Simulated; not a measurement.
Consider the formation energy of Zn3GaAsSe3 (Pmm2) from the elements. Reaction: Ga (Cmce) + As (R-3m) + 3 Se (P3₁21) + 3 Zn (hcp) → Zn3GaAsSe3 (Pmm2). The sign is products less reactants. The value is per atom of the solid.

Zn3GaAsSe3 (Pmm2), 8 atoms in the cell; this is a structure built by hand that this text hasn't matched to a measured one, k-point mesh 8×6×4 on the run's own vectors.
```yaml
crystal:
  lattice:
    - [-3.99862, 0.00000, 0.00000]
    - [0.00000, 0.00000, -5.65951]
    - [0.00000, -8.03919, 0.00000]
  atoms:
    - { symbol: Zn, position: [0.00000, 0.99149, 0.24393] }
    - { symbol: Se, position: [0.50000, 0.24980, 0.25151] }
    - { symbol: Zn, position: [0.50000, 0.50818, 0.50000] }
    - { symbol: Se, position: [0.00000, 0.75684, 0.50000] }
    - { symbol: Zn, position: [0.00000, 0.99149, 0.75607] }
    - { symbol: Se, position: [0.50000, 0.24980, 0.74849] }
    - { symbol: Ga, position: [0.50000, 0.50633, 0.00000] }
    - { symbol: As, position: [0.00000, 0.74608, 0.00000] }
```

Ga (Cmce), 4 atoms in the cell, k-point mesh 16×16×14 on the run's own vectors. Conventional cell: a = 4.512 Å, b = 7.630 Å, c = 4.507 Å, α = β = γ = 90.00°.

As (R-3m), 2 atoms in the cell, k-point mesh 12×12×12 on the run's own vectors. Conventional cell: a = 3.7838 Å, b = 3.7838 Å, c = 10.1036 Å, α = 90.00°, β = 90.00°, γ = 120.00°.

Se (P3₁21), 3 atoms in the cell, k-point mesh 12×12×8 on the run's own vectors. Conventional cell: a = 4.066 Å, b = 4.066 Å, c = 5.131 Å, α = 90.00°, β = 90.00°, γ = 120.00°.

Zn (hcp, P6₃/mmc), 2 atoms in the cell, k-point mesh 30×30×12 on the run's own vectors. Conventional cell: a = 2.6183 Å, b = 2.6183 Å, c = 4.8027 Å, α = 90.00°, β = 90.00°, γ = 120.00°.

Computed with an electronic-structure code (plane waves, PAW), the program's default PAW set, cutoff 420 eV, 500 eV for r2SCAN. The structures are at rest with PBE+D3(BJ); other levels are single points on them. HSE06 runs on coarser k-point meshes, mended by the PBE difference between the two meshes. Some cells are metallic or hold partly filled levels, where a hybrid on a coarse mesh is less sure. Neutral cells; Fermi-Dirac smearing of at most 0.10 eV in the solids, energies taken to zero width. The lattices are those relaxed with PBE+D3(BJ), so at other levels the solids can be strained, which adds to the spread. A dispersion term (D3(BJ), or D4 for r2SCAN) was computed beside these levels and is taken off wherever the name lacks it. Static lattices, no vibrational contributions. No structure search was made; lower ones may exist.

Give the value at the level PBE.

-0.61 eV/atom, for Ga (Cmce) + As (R-3m) + 3 Se (P3₁21) + 3 Zn (hcp) → Zn3GaAsSe3 (Pmm2).

What do the other levels give, and how wide is the spread?


```
Functional  value (eV/atom)  less PBE
----------  ---------------  --------
r2SCAN                -0.74     -0.13
r2SCAN+D4             -0.72     -0.11
HSE06                 -0.77     -0.16
```

The levels shown span 0.16 eV/atom, from HSE06 (-0.77) to PBE (-0.61).

The program is a quantum-chemistry and plane-wave code.
